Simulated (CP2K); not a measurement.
Checking a run of CP2K on Pt3Ti (Pm-3m, 4 atoms in the cell). The aim is a self-consistent single point with DFT PBE, GPW, DZVP-MOLOPT-SR-GTH basis, GTH-PBE potentials (GTH_POTENTIALS).

Cell that was meant: a = 3.9200 Å, b = 3.9200 Å, c = 3.9200 Å, α = 90.00°, β = 90.00°, γ = 90.00°.

Part of the input:

```
      EPS_DEFAULT 1E-11
    &END QS
    &MGRID
      CUTOFF [eV] 600
      REL_CUTOFF 60
      NGRIDS 5
    &END MGRID
```

Output, abridged:

```
 GLOBAL| Method name                                                        CP2K
   [... lines left out ...]
                        No outer SCF

 Extrapolation method: initial_guess

 Number of electrons:                                                         66
 Number of occupied orbitals:                                                 33
 Number of molecular orbitals:                                                44

 Number of orbital functions:                                                104
 Number of independent orbital functions:                                    104
 SCF WAVEFUNCTION OPTIMIZATION

  Step     Update method      Time    Convergence         Total energy    Change
     1 NoMix/Diag. 0.30E+00      -     7.06299563      -420.5562232340 -4.21E+02
     2 Broy./Diag. 0.30E+00      -     2.73149472      -417.6275243290  2.93E+00
     3 Broy./Diag. 0.30E+00      -     4.86850582      -418.9127584896 -1.29E+00
     4 Broy./Diag. 0.30E+00      -     4.42901510      -422.7111493757 -3.80E+00
     5 Broy./Diag. 0.30E+00      -     0.43243379      -417.6967438377  5.01E+00
     6 Broy./Diag. 0.30E+00      -     1.10043338      -418.9057055023 -1.21E+00
   [... 16 lines left out ...]
    23 Broy./Diag. 0.30E+00      -     0.00010091      -420.7898339990  9.49E-05
    24 Broy./Diag. 0.30E+00      -     0.00000514      -420.7896983829  1.36E-04
    25 Broy./Diag. 0.30E+00      -     0.00000100      -420.7896872506  1.11E-05
    26 Broy./Diag. 0.30E+00      -     0.00000024      -420.7896825705  4.68E-06
  *** SCF run converged in    26 steps ***

  Overlap energy of the core charge distribution:               0.00000000009540
  Self energy of the core charge distribution:               -655.29135419641511
  Core Hamiltonian energy:                                    154.02829980771725
  Hartree energy:                                             124.30781409143950
  Exchange-correlation energy:                                -43.82635416609947
  Smearing free energy correction:                             -0.00808810705619
  Fermi energy:                                                 0.49433410513276

  Total energy:                                              -420.78968257047399
  Total energy (extrapolated to sigma->0):                   -420.78563851694588

   [... lines left out ...]
 STRESS|                        x                   y                   z
 STRESS|      x        1.60718439376E+06  -2.35224972560E-06  -2.35166782167E-06
 STRESS|      y       -2.35224972560E-06   1.60718443006E+06  -2.35313004951E-06
 STRESS|      z       -2.35166782167E-06  -2.35313004951E-06   1.60718444374E+06
 STRESS| 1/3 Trace                                             1.60718442252E+06
```

Problem. Is anything amiss in this input, and did it matter?

Solution. The run is not sound. The fault is an energy in the wrong unit. CP2K reads a bare CUTOFF in Ry, but the tag [eV] makes it 600 eV instead of the 600 Ry that was meant. As 1 Ry is 13.6 eV, the density grid is far too coarse. To fix it, drop the tag and keep the number. The run converged in 26 iterations without an error; against the sound input the free energy drops by 12.9 eV/atom and the pressure goes from 5.18 to 160.7 GPa.

The sound input it was made from differs as follows (other fixes are possible):
```diff
-      CUTOFF [eV] 600
+      CUTOFF 600
```

With that input, the run converged in 15 iterations: free energy E − TS -11398.7138 eV; Fermi level (on the code's own zero) 15.87 eV; pressure 5.18 GPa (DFT PBE, GPW, DZVP-MOLOPT-SR-GTH basis, GTH-PBE potentials (GTH_POTENTIALS)).

On the sound input: the starting cell has typed, rounded lattice constants, without a prior relaxation at this level. Spin polarisation is off. Values carry the incompleteness of an atom-centred basis. With a pressure of about 5 GPa the cell is away from its equilibrium volume at this level.
